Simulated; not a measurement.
A geometry from early in the relaxation of OH on monolayer 1H WS2, one in a 3x3 cell, started at the site 'top S'.

Host crystal: monolayer 1H WS2, with a band gap (PBE, scalar-relativistic without spin-orbit coupling).

```xyz
29
Lattice="9.5622 0.0000 0.0000 -4.7811 8.2811 0.0000 0.0000 0.0000 22.5000" Properties=species:S:1:pos:R:3 pbc="T T T"
W      0.0243     1.8350    11.2607
W     -1.5937     4.6036    11.2470
W     -3.1818     7.3818    11.2536
W      3.1671     1.8307    11.2569
W      1.5937     4.6006    11.2500
W     -0.0019     7.3625    11.2492
W      6.3734     1.8439    11.2476
W      4.7818     4.6018    11.2474
W      3.1939     7.3671    11.2508
S      1.6094     0.9148    12.8254
S     -0.0022     3.6937    12.8248
S     -1.5887     6.4380    12.8236
S      4.7857     0.9203    12.8215
S      3.1892     3.6879    12.8221
S      1.5964     6.4441    12.8185
S      7.9605     0.9233    12.8232
S      6.3759     3.6835    12.8186
S      4.7805     6.4380    12.8220
S      1.5944     0.9218     9.6493
S      0.0018     3.6707     9.6815
S     -1.5982     6.4480     9.6776
S      4.7711     0.9244     9.6817
S      3.1853     3.6723     9.6815
S      1.5971     6.4443     9.6820
S      7.9826     0.9312     9.6845
S      6.3758     3.6831     9.6765
S      4.7905     6.4488     9.6810
O      1.5719     0.9472    14.5755
H      2.2038     0.9494    15.3277
```

Model: 29-atom slab, 2x2x1 mesh, Fermi-Dirac 0.01 eV, dipole correction, one frame; no symmetry held; spin-polarised, no spin-orbit, no U, no dispersion correction.

Task: Which of the free atoms feel forces over three tenths of the largest in PBE run with an electronic-structure code, and what are they? Held atoms (counted from 1): 5.

Result: 

```
atom  Fx (eV/Å)     Fy     Fz
----  ---------  -----  -----
O28       -1.17   0.06   1.12
H29        0.64  -0.03  -0.66
S10        0.45   0.04  -0.58
```
